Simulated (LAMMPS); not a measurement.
Pressure dependence of Al (fcc) at 1210 K, from the melt.

Level of theory: classical MD, pair style bop, file AlCu.bop.table; code LAMMPS.

```json
[
 {"P (GPa)": "0", "state": "liquid", "volume": "16.959 ± 0.003 Å³/atom", "coordination number": "13.6 (counted to 3.82 Å)", "self-diffusion coefficient of Al (not corrected for cell size)": "(6.5 ± 0.2) × 10^-5 cm²/s"},
 {"P (GPa)": "2", "state": "liquid", "volume": "16.407 ± 0.006 Å³/atom", "coordination number": "13.3 (counted to 3.74 Å)", "self-diffusion coefficient of Al (not corrected for cell size)": "(5.9 ± 0.3) × 10^-5 cm²/s"},
 {"P (GPa)": "5", "state": "liquid", "volume": "15.707 ± 0.004 Å³/atom", "coordination number": "13.5 (counted to 3.70 Å)", "self-diffusion coefficient of Al (not corrected for cell size)": "(5.6 ± 0.4) × 10^-5 cm²/s"}
]
```

Caution: a run this short can hold a crystal over, or a liquid under, the potential's own melting point, which these runs don't give.

Estimate the isothermal bulk modulus at zero pressure. A parabola P(ln V) through the three points gives −dP/d ln V = 57 GPa at zero pressure.

States go by the mean squared displacement: a species diffuses where it passes 1.5 Å², still rises and gives D over 1e-6 cm²/s; a crystal has left its structure where atoms lie 0.35 Å off their sites on average or a cubic box changes its shape by 3 %, or the axial ratios of another lie 8 % off the starting cell's, which the potential's own relaxation can also do.

Errors of D are the spread over four groups of atoms in one short run; a floor of about 5 %, a picked value, is safer.

Errors shown are sampling errors alone.
